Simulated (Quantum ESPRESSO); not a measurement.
**Variants of one calculation on MoP2O8 (P2_12_12, 22 atoms in the cell)**

```cif
data_Mo2O16P4
_chemical_formula_sum 'Mo2 P4 O16'
_space_group_name_H-M_alt 'P21212'
_space_group_IT_number 18
_space_group_name_Hall 'P 2 2ab'
_cell_length_a 4.89303
_cell_length_b 7.34336
_cell_length_c 7.69644
_cell_angle_alpha 90.000
_cell_angle_beta 90.000
_cell_angle_gamma 90.000
loop_
_atom_site_label
_atom_site_type_symbol
_atom_site_symmetry_multiplicity
_atom_site_Wyckoff_symbol
_atom_site_fract_x
_atom_site_fract_y
_atom_site_fract_z
_atom_site_occupancy
Mo1 Mo 2 a 0.00000 0.00000 0.21476 1
P1 P 4 c 0.25631 0.38819 0.35993 1
O1 O 4 c 0.27859 0.38063 0.55153 1
O2 O 4 c 0.78621 0.10948 0.08144 1
O3 O 4 c 0.24909 0.20977 0.26645 1
O4 O 2 a 0.00000 0.00000 0.72328 1
O5 O 2 b 0.00000 0.50000 0.29657 1
```

Base run A: LDA (PZ), GBRV 1.5 ultrasoft (LDA) pseudopotentials (Quantum ESPRESSO), self-consistent single point.

Its settings: ecutwfc = 40 Ry; ecutrho = 320 Ry; occupations = fixed; potentials = {Mo: mo_lda_v1.uspp.F.UPF, P: p_lda_v1.5.uspp.F.UPF, O: o_lda_v1.2.uspp.F.UPF}; K_POINTS = automatic 5 3 3 0 0 0; nbnd = 74; conv_thr = 1e-10 Ry; mixing_beta = 0.7.

The starting cell comes from a database of computed structures (which also holds hypothetical and non-ambient phases and stackings), without a prior relaxation at this level. In the base run, forces exceed 1 eV/Å.

ΔF is the free energy per atom less that of run A. A dash stands where there is no value to compare (another energy zero or no entropy term, no result, no spin, no clean gap, or a mesh too coarse for one). Absolute energies have different zeros for different potentials, functionals, Hubbard and dispersion terms and are not compared across them.

Run A gave: pressure (GPa) -0.61; largest force (eV/Å) 1.080; gap on the mesh (eV) 3.609; k-points 12.

Runs:
- B: ecutwfc: 40 Ry → 60 Ry; ecutrho: 320 Ry → 480 Ry
- C: ecutwfc: 40 Ry → 85 Ry; ecutrho: 320 Ry → default; pseudopotentials: {Mo: mo_lda_v1.uspp.F.UPF, P: p_lda_v1.5.uspp.F.UPF, O: o_lda_v1.2.uspp.F.UPF} → {Mo: Mo.upf, P: P.upf, O: O.upf}; input_dft: default → pz [LDA (PZ) on PseudoDojo fully relativistic norm-conserving potentials made for PBE]
- D: nosym: default → true
- E: K_POINTS: automatic 5 3 3 0 0 0 → automatic 3 2 2 1 1 1
- F: ecutwfc: 40 Ry → 60 Ry; ecutrho: 320 Ry → 480 Ry; pseudopotentials: {Mo: mo_lda_v1.uspp.F.UPF, P: p_lda_v1.5.uspp.F.UPF, O: o_lda_v1.2.uspp.F.UPF} → {Mo: Mo_ONCV_PBE-1.0.oncvpsp.upf, P: P.pbe-n-rrkjus_psl.1.0.0.UPF, O: O.pbe-n-kjpaw_psl.0.1.UPF}; input_dft: default → pbesol [PBEsol]
- G: HUBBARD: default → ortho-atomic; U Mo-4d 8 eV [LDA (PZ)+U]
- H: ecutwfc: 40 Ry → 60 Ry; ecutrho: 320 Ry → 480 Ry; pseudopotentials: {Mo: mo_lda_v1.uspp.F.UPF, P: p_lda_v1.5.uspp.F.UPF, O: o_lda_v1.2.uspp.F.UPF} → {Mo: Mo_ONCV_PBE-1.0.oncvpsp.upf, P: P.pbe-n-rrkjus_psl.1.0.0.UPF, O: O.pbe-n-kjpaw_psl.0.1.UPF}; input_dft: default → wc [Wu-Cohen GGA]
- I: mixing_beta: 0.7 → 0.1
- J: use_all_frac: default → true
- K: mixing_ndim: default → 16

Task: What does run C change against A?

Result: The pressure goes from -0.61 to 1.63 GPa, the largest force goes from 1.080 to 1.165 eV/Å and the gap on the mesh moves little (3.609 to 3.610 eV).

Task: What does run H change against A?

Result: The pressure goes from -0.61 to 5.10 GPa, the largest force goes from 1.080 to 1.147 eV/Å and the gap on the mesh goes from 3.609 to 3.639 eV.

```json
[
 {"run": "A", "ΔF (meV/atom)": "0.00", "pressure (GPa)": "-0.61", "largest force (eV/Å)": "1.080", "gap on the mesh (eV)": "3.609", "k-points": "12"},
 {"run": "B", "ΔF (meV/atom)": "-9.9", "pressure (GPa)": "-0.65", "largest force (eV/Å)": "1.056", "gap on the mesh (eV)": "3.609", "k-points": "12"},
 {"run": "C", "ΔF (meV/atom)": "–", "pressure (GPa)": "1.63", "largest force (eV/Å)": "1.165", "gap on the mesh (eV)": "3.610", "k-points": "12"},
 {"run": "D", "ΔF (meV/atom)": "0.00", "pressure (GPa)": "-0.61", "largest force (eV/Å)": "1.080", "gap on the mesh (eV)": "3.609", "k-points": "23"},
 {"run": "E", "ΔF (meV/atom)": "-0.14", "pressure (GPa)": "-0.61", "largest force (eV/Å)": "1.081", "gap on the mesh (eV)": "3.695", "k-points": "2"},
 {"run": "F", "ΔF (meV/atom)": "–", "pressure (GPa)": "5.00", "largest force (eV/Å)": "1.178", "gap on the mesh (eV)": "3.639", "k-points": "12"},
 {"run": "G", "ΔF (meV/atom)": "–", "pressure (GPa)": "-0.29", "largest force (eV/Å)": "0.861", "gap on the mesh (eV)": "3.950", "k-points": "12"},
 {"run": "H", "ΔF (meV/atom)": "–", "pressure (GPa)": "5.10", "largest force (eV/Å)": "1.147", "gap on the mesh (eV)": "3.639", "k-points": "12"},
 {"run": "I", "ΔF (meV/atom)": "0.00", "pressure (GPa)": "-0.61", "largest force (eV/Å)": "1.080", "gap on the mesh (eV)": "3.609", "k-points": "12"},
 {"run": "J", "ΔF (meV/atom)": "0.00", "pressure (GPa)": "-0.61", "largest force (eV/Å)": "1.080", "gap on the mesh (eV)": "3.609", "k-points": "12"},
 {"run": "K", "ΔF (meV/atom)": "0.00", "pressure (GPa)": "-0.61", "largest force (eV/Å)": "1.080", "gap on the mesh (eV)": "3.609", "k-points": "12"}
]
```
